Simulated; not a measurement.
Step 3 of a relaxation of a melt-quenched model of amorphous Si30N45Ta3. It is a model cell: composition and starting density were chosen by hand, and all elements were melted together.

```
TaN15Si10
1.0
    9.60159     0.13309    -0.02765
    0.13309     9.56866    -0.04684
   -0.02765    -0.04684     9.64790
Si N Ta
30 45 3
Cartesian
  4.07962   8.77282   7.41046
  1.25247   9.52602   8.53465
  0.95956   8.88041   3.01689
  2.57382   4.03964   6.55145
  3.39227   9.25343   3.16618
  7.53107   2.01519   4.78620
  5.25430   6.96023   3.85168
  4.91433   3.53752   8.57364
  2.59637   6.72330   7.87361
  8.15910   4.68191   3.81147
  7.76683   4.70853   6.23450
  5.39562   1.84090   2.38772
  0.81828   2.18457   0.79697
  0.37151   6.93092   9.55734
  3.56098   1.21983   0.35464
  7.32322   5.74682   8.81106
  5.97718   9.39550   4.72177
  0.18098   2.39853   6.65199
  5.73122   4.95340   1.83393
  6.05770   0.93115   7.28574
  8.52049   7.42748   4.86056
  1.20119   9.13483   5.91590
  8.76301   0.36201   0.97655
  7.05147   2.51438   9.59444
  3.00815   6.71100   1.53206
  5.03354   5.72637   6.57149
  0.73510   4.78097   1.67690
  3.29820   3.65488   1.63418
  0.49802   4.40277   8.17517
  8.45948   9.46057   6.98208
  8.73445   3.73660   7.27110
  6.65934   5.59105   7.21895
  4.87352   5.81877   4.94762
  4.62216   8.56989   4.00755
  8.68860   1.91143   0.18573
  6.25659   1.28839   3.80675
  4.24824   7.04952   7.46789
  1.87820   1.04311   9.56350
  7.57696   9.08657   1.60297
  9.28826   2.09777   4.98527
  2.02263   2.59450   2.04870
  9.65421   8.76861   9.36210
  0.66728   3.87134   0.20700
  6.12969   1.52890   0.88909
  1.55315   2.99266   7.42477
  2.35963   3.46614   4.93412
  3.79958   2.96309   0.05115
  1.71935   5.46464   7.18414
  0.22169   0.70110   7.23205
  4.87224   3.56109   2.42926
  6.91115   7.08011   0.20464
  9.56693   6.46017   1.40330
  1.78193   0.04504   4.42875
  4.43446   9.49050   8.97175
  6.88107   7.85830   4.34881
  7.19408   9.34573   8.16051
  2.40135   8.10036   2.36770
  9.34336   7.96743   3.47326
  7.23821   0.78035   5.99223
  2.24429   8.60103   7.30719
  4.20117   4.30797   7.23005
  9.04571   5.98795   8.51565
  4.76608   6.48451   2.05783
  8.58189   5.75842   5.10701
  2.44894   5.14264   1.91340
  9.54694   4.10566   2.98927
  9.33937   8.28993   6.10109
  3.97041   0.81432   2.08889
  0.28919   0.68487   2.18280
  7.12846   5.45631   2.66080
  2.18112   6.86910   9.52724
  4.84337   0.15805   6.35313
  6.12286   2.41644   8.06353
  6.37448   4.38110   0.08163
  7.21603   3.68371   4.90425
  7.95578   7.23907   2.14622
  6.25775   8.89002   0.11457
  1.20756   2.55097   3.84389
```

Computed with PBE, scalar-relativistic without spin-orbit coupling (plane waves to 420 eV, PAW). Sampling: the zone centre alone; Fermi-Dirac width 0.02 eV; no spin polarisation.

### Question
List the forces that the calculation returns.

### Answer

| atom | Fx | Fy | Fz |
|---|---|---|---|
| Si1 | -0.17 | -0.11 | 0.00 |
| Si2 | 0.11 | -0.13 | 0.00 |
| Si3 | 0.05 | -0.06 | -0.02 |
| Si4 | 0.00 | 0.07 | 0.00 |
| Si5 | -0.02 | -0.02 | -0.08 |
| Si6 | -0.02 | -0.07 | 0.09 |
| Si7 | -0.02 | 0.04 | 0.15 |
| Si8 | -0.02 | -0.02 | 0.11 |
| Si9 | 0.08 | -0.04 | 0.09 |
| Si10 | 0.05 | -0.13 | -0.02 |
| Si11 | 0.03 | -0.04 | -0.07 |
| Si12 | 0.09 | -0.11 | -0.08 |
| Si13 | 0.09 | 0.27 | -0.37 |
| Si14 | 0.05 | 0.06 | 0.00 |
| Si15 | 0.08 | 0.08 | 0.00 |
| Si16 | -0.03 | -0.11 | 0.00 |
| Si17 | -0.07 | -0.01 | 0.05 |
| Si18 | -0.05 | -0.03 | -0.10 |
| Si19 | -0.07 | 0.04 | -0.04 |
| Si20 | -0.25 | -0.05 | 0.00 |
| Si21 | 0.10 | -0.01 | 0.15 |
| Si22 | -0.09 | 0.04 | 0.10 |
| Si23 | -0.20 | 0.14 | 0.05 |
| Si24 | 0.02 | -0.13 | 0.00 |
| Si25 | 0.12 | -0.03 | 0.21 |
| Si26 | 0.15 | 0.01 | 0.05 |
| Si27 | 0.04 | -0.23 | 0.10 |
| Si28 | -0.04 | 0.07 | 0.01 |
| Si29 | 0.12 | 0.00 | 0.07 |
| Si30 | 0.10 | -0.13 | 0.23 |
| N31 | -0.01 | -0.11 | -0.01 |
| N32 | -0.16 | 0.06 | 0.01 |
| N33 | -0.15 | -0.09 | -0.13 |
| N34 | 0.04 | 0.07 | -0.06 |
| N35 | 0.06 | 0.04 | 0.10 |
| N36 | 0.04 | 0.01 | 0.09 |
| N37 | -0.07 | 0.06 | 0.00 |
| N38 | -0.07 | -0.08 | 0.02 |
| N39 | 0.10 | 0.00 | -0.18 |
| N40 | -0.08 | -0.11 | 0.01 |
| N41 | -0.02 | 0.01 | 0.00 |
| N42 | 0.05 | -0.09 | -0.13 |
| N43 | -0.07 | -0.02 | 0.05 |
| N44 | -0.01 | 0.15 | 0.13 |
| N45 | 0.01 | 0.11 | 0.03 |
| N46 | 0.00 | -0.03 | 0.07 |
| N47 | -0.05 | 0.05 | -0.01 |
| N48 | -0.03 | -0.03 | -0.06 |
| N49 | -0.09 | 0.05 | -0.13 |
| N50 | -0.01 | 0.02 | 0.00 |
| N51 | -0.09 | -0.10 | -0.19 |
| N52 | 0.06 | 0.10 | -0.10 |
| N53 | -0.11 | 0.02 | 0.08 |
| N54 | 0.03 | 0.00 | -0.12 |
| N55 | 0.01 | 0.08 | 0.01 |
| N56 | 0.13 | -0.01 | -0.15 |
| N57 | -0.05 | 0.02 | -0.04 |
| N58 | 0.10 | 0.01 | 0.10 |
| N59 | 0.12 | 0.17 | -0.10 |
| N60 | 0.12 | 0.10 | 0.02 |
| N61 | 0.10 | 0.03 | -0.06 |
| N62 | 0.06 | 0.03 | 0.02 |
| N63 | -0.08 | -0.12 | -0.07 |
| N64 | -0.02 | -0.03 | -0.02 |
| N65 | -0.01 | 0.03 | 0.01 |
| N66 | 0.02 | 0.10 | -0.10 |
| N67 | -0.06 | 0.06 | -0.16 |
| N68 | 0.02 | -0.03 | 0.01 |
| N69 | -0.02 | -0.17 | 0.21 |
| N70 | -0.11 | -0.04 | -0.05 |
| N71 | -0.10 | 0.00 | -0.11 |
| N72 | 0.09 | -0.09 | -0.04 |
| N73 | 0.14 | 0.06 | -0.02 |
| N74 | 0.01 | 0.00 | 0.02 |
| N75 | -0.06 | 0.13 | 0.02 |
| Ta76 | -0.03 | 0.14 | 0.16 |
| Ta77 | -0.08 | 0.17 | 0.18 |
| Ta78 | 0.10 | -0.07 | 0.00 |
(forces in eV/Å)
